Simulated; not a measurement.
**TeO2 (Pbca, No. 61; start mp-2125; cell taken from a computed entry)**

Computed with PBE-D4 (PAW).

Settings: plane-wave cutoff 500 eV, 8×8×4 k mesh (along the axes of the cell as run), gaussian smearing 0.02 eV, scalar-relativistic PAW data made under PBE.

Cell (relaxed at this level):

```cif
data_O16Te8
_chemical_formula_sum 'Te8 O16'
_space_group_name_H-M_alt 'Pbca'
_space_group_IT_number 61
_space_group_name_Hall '-P 2ac 2ab'
_cell_length_a 5.42353
_cell_length_b 5.70442
_cell_length_c 11.80340
_cell_angle_alpha 90.000
_cell_angle_beta 90.000
_cell_angle_gamma 90.000
loop_
_space_group_symop_operation_xyz
  'x, y, z'
  '-x, -y, -z'
  '-x+1/2, -y, z+1/2'
  'x+1/2, y, -z+1/2'
  'x+1/2, -y+1/2, -z'
  '-x+1/2, y+1/2, z'
  '-x, y+1/2, -z+1/2'
  'x, -y+1/2, z+1/2'
loop_
_atom_site_label
_atom_site_type_symbol
_atom_site_symmetry_multiplicity
_atom_site_Wyckoff_symbol
_atom_site_fract_x
_atom_site_fract_y
_atom_site_fract_z
_atom_site_occupancy
Te1 Te 8 c 0.02130 0.12798 0.12048 1
O1 O 8 c 0.21598 0.42350 0.17397 1
O2 O 8 c 0.14525 0.33465 0.46812 1
```

```
Item                            Value
--------  ---------------------------
band gap  2.12 eV (on the SCF k mesh)
```

Note: the relaxation could not lower the start's symmetry, so the cell can be a saddle point above a distorted one.

Spin–orbit coupling is not included.

A start named mp-… is a Materials Project structure, which need not be a measured phase.
